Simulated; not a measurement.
NaF, response to strain

The reference is NaF in the rock salt structure (space group Fm-3m, No. 225; a = 4.701 Å). Axes: x, y, z lie along the cube axes.

Strains are applied to the cell and any free atomic positions relax; under biaxial strain the out-of-plane vector relaxes too.

All numbers come from PBE, PAW, 420 eV (no spin-orbit coupling).

| biaxial strain, plane normal [001], relaxed out of plane (%) | band gap (eV) |
|---|---|
| 0 | 6.09 |
| 0.5 | 6.05 |
| 1 | 6.01 |
| 1.5 | 5.97 |
| 2 | 5.93 |
| 2.5 | ? |
| 3 | 5.86 |

### Question
Fit E_g = E₀ + Dε (ε in %) to the rows shown and predict the withheld row.

### Answer
Least squares on the printed values gives E₀ = 6.09 eV, D = -77.1 meV per % of strain (largest residual 0.00 eV); this predicts 5.90 eV, and the run gives 5.89 eV, in agreement.

Stability against distortions was not tested.
